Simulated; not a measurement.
Consider the strain energy of SnO, cell A over cell B. The value is E(A) − E(B), in meV per atom.

A: SnO (P4/nmm), 4 atoms in the cell, strained: lattice held at the given values; metallic (partly filled levels) with PBE, k-point mesh 8×8×6 on the run's own vectors.
```xyz
4
Lattice="3.8000 0.0000 0.0000 0.0000 3.8000 0.0000 0.0000 0.0000 5.0300" Properties=species:S:1:pos:R:3 pbc="T T T"
Sn     0.0000     1.9000     1.1797
Sn     1.9000     0.0000     3.8503
O      1.9000     1.9000     0.0000
O      0.0000     0.0000     0.0000
```

B: SnO (P4/nmm), 4 atoms in the cell, strained: lattice held at the given values; metallic (partly filled levels) with PBE, k-point mesh 8×8×6 on the run's own vectors.
```
CELL_PARAMETERS angstrom
      3.80000     0.00000     0.00000
      0.00000     3.80000     0.00000
      0.00000     0.00000     4.84000
ATOMIC_POSITIONS crystal
  Sn 0.00000 0.50000 0.24245
  Sn 0.50000 0.00000 0.75755
  O  0.50000 0.50000 0.00000
  O  0.00000 0.00000 0.00000
```

Computed with an electronic-structure code (plane waves, PAW), the program's default PAW set, cutoff 420 eV, 500 eV for r2SCAN. The structures are at rest with PBE+D3(BJ), within the held lattices; other levels are single points on them. HSE06 runs on coarser k-point meshes, mended by the PBE difference between the two meshes. Neutral cells; Fermi-Dirac smearing of at most 0.05 eV in the solids, energies taken to zero width. The lattices are those relaxed with PBE+D3(BJ) or held as stated, so at other levels the solids can be strained, which adds to the spread. A dispersion term (D3(BJ), or D4 for r2SCAN) was computed beside these levels and is taken off wherever the name lacks it. Static lattices, no vibrational contributions. Spin-orbit coupling is left out. The state moves with the level: A is free of partly filled levels with HSE06 but metallic or partly filled with PBE.

### Question
Predict the value from r2SCAN+D4.

### Answer
3 meV/atom for A less B, too close to call.

### Question
How does the value move with the functional?

### Answer
```csv
Method,value (meV/atom),less r2SCAN+D4
PBE,-5,-8
PBE+D3(BJ),4,1
r2SCAN,0,-3
HSE06,-3,-6
```

The levels span 9 meV/atom, from PBE (-5) to PBE+D3(BJ) (4).

The program is a quantum-chemistry and plane-wave code.
